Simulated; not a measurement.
(ZnTe)6/(CdTe)6 zinc blende (001) superlattice on ZnTe, space group P-4m2.

```yaml
crystal:
  lattice:
    - [4.36992, 0.00000, 0.00000]
    - [0.00000, 4.36992, 0.00000]
    - [0.00000, 0.00000, 40.00794]
  atoms:
    - { symbol: Zn, position: [0.00000, 0.00000, 0.00348] }
    - { symbol: Te, position: [0.50000, 0.00000, 0.04211] }
    - { symbol: Zn, position: [0.50000, 0.50000, 0.08070] }
    - { symbol: Te, position: [0.00000, 0.50000, 0.11929] }
    - { symbol: Zn, position: [0.00000, 0.00000, 0.15786] }
    - { symbol: Te, position: [0.50000, 0.00000, 0.19644] }
    - { symbol: Zn, position: [0.50000, 0.50000, 0.23503] }
    - { symbol: Te, position: [0.00000, 0.50000, 0.27360] }
    - { symbol: Zn, position: [0.00000, 0.00000, 0.31219] }
    - { symbol: Te, position: [0.50000, 0.00000, 0.35078] }
    - { symbol: Zn, position: [0.50000, 0.50000, 0.38941] }
    - { symbol: Te, position: [0.00000, 0.50000, 0.42776] }
    - { symbol: Cd, position: [0.00000, 0.00000, 0.47273] }
    - { symbol: Te, position: [0.50000, 0.00000, 0.51746] }
    - { symbol: Cd, position: [0.50000, 0.50000, 0.56220] }
    - { symbol: Te, position: [0.00000, 0.50000, 0.60695] }
    - { symbol: Cd, position: [0.00000, 0.00000, 0.65170] }
    - { symbol: Te, position: [0.50000, 0.00000, 0.69644] }
    - { symbol: Cd, position: [0.50000, 0.50000, 0.74119] }
    - { symbol: Te, position: [0.00000, 0.50000, 0.78594] }
    - { symbol: Cd, position: [0.00000, 0.00000, 0.83069] }
    - { symbol: Te, position: [0.50000, 0.00000, 0.87543] }
    - { symbol: Cd, position: [0.50000, 0.50000, 0.92016] }
    - { symbol: Te, position: [0.00000, 0.50000, 0.96513] }
```

The numbers are results of PBE (plane waves to 420 eV, PAW), not measurements. No spin–orbit coupling; with elements this heavy it can move edges by tenths of an eV. Its k-point mesh 6×6×1, Fermi–Dirac width 0.01 eV.

List the levels next to the gap at Γ of this cell's own (folded) zone, from the top of the valence band (the table ends after a fixed count of bands, which can cut a degenerate set).


```csv
band,E − E_v (eV)
v4,-0.178
v3,-0.178
v2,0.000
v1,0.000
c1,0.685
c2,1.438
c3,1.476
c4,2.186
```
